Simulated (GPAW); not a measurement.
# GPAW on TbH₂ClO₂ (P2_1/m, 12 atoms in the cell)

The first run did not converge. Several remedies were tried. Method: DFT LDA (Perdew-Wang 92), LCAO dzp, GPAW PAW datasets LDA (gpaw-data 1.0.1).

The input file:

```python
from ase import Atoms
from ase.dft.kpoints import monkhorst_pack
from gpaw import GPAW

atoms = Atoms(['Tb', 'Tb', 'H', 'H', 'H', 'H', 'Cl', 'Cl', 'O', 'O', 'O', 'O'],
              cell=[[6.199420, 0.000000, 0.000000],
                    [0.000000, 3.726014, 0.000000],
                    [-2.311704, 0.000000, 6.341228]],
              positions=[[1.564362, 0.931504, 0.770523],
                         [2.323354, 2.794511, 5.570705],
                         [-1.064622, 2.794511, 4.920222],
                         [4.952338, 0.931504, 1.421006],
                         [3.520438, 2.794511, 1.918475],
                         [0.367278, 0.931504, 4.422753],
                         [0.503206, 2.794511, 2.742327],
                         [3.384510, 0.931504, 3.598901],
                         [-1.482667, 2.794511, 5.802350],
                         [5.370383, 0.931504, 0.538878],
                         [3.114630, 2.794511, 1.027025],
                         [0.773086, 0.931504, 5.314203]],
              pbc=True)

atoms.set_initial_magnetic_moments([6.0, 6.0, 0.0, 0.0, 0.0, 0.0, 0.0, 0.0, 0.0, 0.0, 0.0, 0.0])

calc = GPAW(spinpol=True,
            mode='lcao',
            h=0.18,
            basis='dzp',
            xc='LDA',
            kpts=monkhorst_pack((3, 4, 2)) + [0.5 / 3, 0, 0],
            occupations={'name': 'methfessel-paxton', 'width': 0.05, 'order': 0},
            convergence={'density': 1e-05, 'energy': 1e-05},
            symmetry={'symmorphic': False, 'tolerance': 0.0005},
            maxiter=120)

atoms.calc = calc

energy = atoms.get_potential_energy()
print('Energy (eV):', round(energy, 6))
forces = atoms.get_forces()
print('Forces (eV/Ang):')
print(forces.round(5))
```

Output, abridged:

```
     iter     time        total  log10-change:  magmom
                         energy   eigst   dens
iter:   1 --:--:--   -82.325064        c          +12.0012
iter:   2 --:--:--   -81.185071        c -1.12    +12.0004
iter:   3 --:--:--   -77.867339        c -1.17    +12.0000
iter:   4 --:--:--   -77.864376        c -1.43    +12.0001
iter:   5 --:--:--   -79.659449        c -1.47    +12.0000
   [... 111 lines left out ...]
iter: 117 --:--:--   -77.354048        c -2.72    +12.0000
iter: 118 --:--:--   -77.432719        c -2.78    +12.0000
iter: 119 --:--:--   -77.190623        c -2.65    +12.0000
iter: 120 --:--:--   -77.255701        c -2.85    +12.0000

Did not converge!

Here are some tips:

1) Make sure the geometry and spin-state is physically sound.
2) Use less aggressive density mixing.
3) Solve the eigenvalue problem more accurately at each scf-step.
4) Use a smoother distribution function for the occupation numbers.
5) Try adding more empty states.
6) Use enough k-points.
7) Don't let your structure optimization algorithm take too large steps.
8) Solve the Poisson equation more accurately.
9) Better initial guess for the wave functions.

See details here:

    https://gpaw.readthedocs.io/documentation/convergence.html
Traceback (most recent call last):
   [... frames left out ...]
gpaw.KohnShamConvergenceError: Did not converge!  See text output for help.
```

Problem. Which changes of the SCF settings fix it?

Solution. Of the changes tried, only one reached convergence; the other four runs were cut off by a time limit, so they don't show whether those changes would have worked in the end. Convergence came with: occupations.name: methfessel-paxton → fermi-dirac; occupations.width: 0.05 eV → 0.2 eV; occupations.order: 0 → default.

```tsv
change	ending	iterations	energy (eV/atom)	net moment (μB/atom)
mixer.beta: default → 0.05; mixer.nmaxold: default → 8	time limit	102	–	–
mixer.beta: default → 0.2	time limit	108	–	–
mixer.beta: default → 0.01	time limit	107	–	–
mixer.method: default → separate	time limit	70	–	–
occupations.name: methfessel-paxton → fermi-dirac; occupations.width: 0.05 eV → 0.2 eV; occupations.order: 0 → default	converged	28	-6.5245	1.00
```

The energy in the table is the free energy, smearing term included: -78.29 eV per cell, against an internal energy of -77.16 eV. So large a gap means that the broad smearing spreads electrons over partly filled levels at the Fermi level. It cures the SCF cycle, but doesn't give a sound ground state of the open Tb 4f shell, which LDA without a U describes poorly.

The starting cell comes from a database of computed structures (which also holds hypothetical and non-ambient phases and stackings), without a prior relaxation at this level. Its lattice was rescaled by a random factor within 2.5 % of one.
